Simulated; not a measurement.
## Fe3Pt: response to strain

Consider Fe₃Pt in the Cu3Au type structure (space group Pm-3m, No. 221; ferromagnetic; relaxed with 0.1 eV smearing).

```
Fe3Pt
1.0
    3.66915     0.00000     0.00000
    0.00000     3.66915     0.00000
    0.00000     0.00000     3.66915
Fe Pt
3 1
Cartesian
  0.00000   1.83458   1.83458
  1.83458   0.00000   1.83458
  1.83458   1.83458   0.00000
  0.00000   0.00000   0.00000
```

Cartesian axes are those of the cell as printed.

Strains are applied to the cell and any free atomic positions relax; under biaxial strain the out-of-plane vector relaxes too.

Computed with PBEsol, PAW, 420 eV (no spin-orbit coupling).

Candidates:
(a) isotropic strain +0.91 %
(b) biaxial strain −4.17 %, plane normal [111], relaxed out of plane
(c) strain tensor (xx, yy, zz, yz, xz, xy) = (+1.03, −1.35, +1.35, +0.91, +3.03, −0.69) %
(d) uniaxial strain ε_yy = −2.00 %
(e) uniaxial strain ε_xx = +2.90 %

Notes on the quantities. energy relative to the base: free energy F.

### Question
Order them by energy relative to the base, lowest first.

### Answer
(d) uniaxial strain ε_yy = −2.00 % (+3.3 meV/atom), (a) isotropic strain +0.91 % (+4.9 meV/atom), (e) uniaxial strain ε_xx = +2.90 % (+6.3 meV/atom), (c) strain tensor (xx, yy, zz, yz, xz, xy) = (+1.03, −1.35, +1.35, +0.91, +3.03, −0.69) % (+15 meV/atom), (b) biaxial strain −4.17 %, plane normal [111], relaxed out of plane (+55 meV/atom)

The magnetic state is the one reached from the starting moments; the real material's order can differ, and small cells can't hold many antiferromagnetic ones. Whether these cells are dynamically stable was not tested.
